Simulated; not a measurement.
**A computed series for Na2PdH4: point defects**

Consider a 14-atom supercell of Na₂PdH₄ (space group I4/mmm, No. 139; a = 5.256 Å, c = 6.530 Å; a cell from a computed database, its experimental status unchecked) at its relaxed geometry.

One neutral defect a cell, atoms relaxed at fixed cell.

The values are results of DFT with PBEsol, PAW potentials and a 420 eV plane-wave cutoff, scalar-relativistic without spin-orbit coupling, not measurements.

```json
[
 {"variant": "perfect supercell", "largest displacement of a host atom from its site in the perfect cell": "–", "pressure": "0.0 GPa"},
 {"variant": "Li on a Na site", "largest displacement of a host atom from its site in the perfect cell": "0.11 Å", "pressure": "-1.6 GPa"},
 {"variant": "Pd on a H site (antisite)", "largest displacement of a host atom from its site in the perfect cell": "0.19 Å", "pressure": "-2.5 GPa"},
 {"variant": "H interstitial (started 2.10 Å from the nearest host atom)", "largest displacement of a host atom from its site in the perfect cell": "0.06 Å", "pressure": "0.4 GPa"},
 {"variant": "Pd vacancy", "largest displacement of a host atom from its site in the perfect cell": "2.37 Å", "pressure": "-1.0 GPa"}
]
```

The magnetic state is the one reached from the starting moments; the real material's order can differ, and small cells can't hold many antiferromagnetic ones. In so small a cell the defect repeats every few ångströms: this is an ordered compound, not a dilute defect. The mesh was chosen for an insulator and is coarse for the gapless case. Seeded moments were not kept for Li on a Na site, Pd on a H site (antisite) and Pd vacancy.
